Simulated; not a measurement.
# Cd under a change: uniaxial strain ε_xx = −1.50 %

Start from Cd in the hcp (Mg type) structure (space group P6_3/mmc, No. 194; a = 3.029 Å, c = 5.759 Å; relaxed with 0.1 eV smearing). Axes: x lies along a and z along c of the hexagonal cell.

Perturbation: uniaxial strain ε_xx = −1.50 %, all other strain components held at zero, atoms relaxed at fixed cell.

Level of theory: DFT with PBE, PAW potentials and a 420 eV plane-wave cutoff, no spin-orbit coupling. Settings: 22×22×10 k-points, 0.1 eV Fermi–Dirac smearing.

The volume per atom shrinks by 0.343 Å³ to 22.54 Å³ and the space group becomes Cmcm (No. 63) (base: P6_3/mmc (No. 194)). The shortest interatomic distance decreases by 0.045 Å, from 3.029 Å to 2.984 Å and the energy goes up by 1.4 meV/atom. The pressure (mean of the normal stresses, compression positive) goes from zero to 0.8 GPa and the band gap is still zero. The largest internal atomic displacement amounts to 0.018 Å and the stress (xx, yy, zz, yz, xz, xy; compression positive) amounts to (1.3, 0.7, 0.5, 0.0, 0.0, 0.0) GPa.

Cost of the whole job for the changed cell (relaxation, final SCF and bands): around 100 core-seconds (rough).

Whether these cells are dynamically stable was not tested.
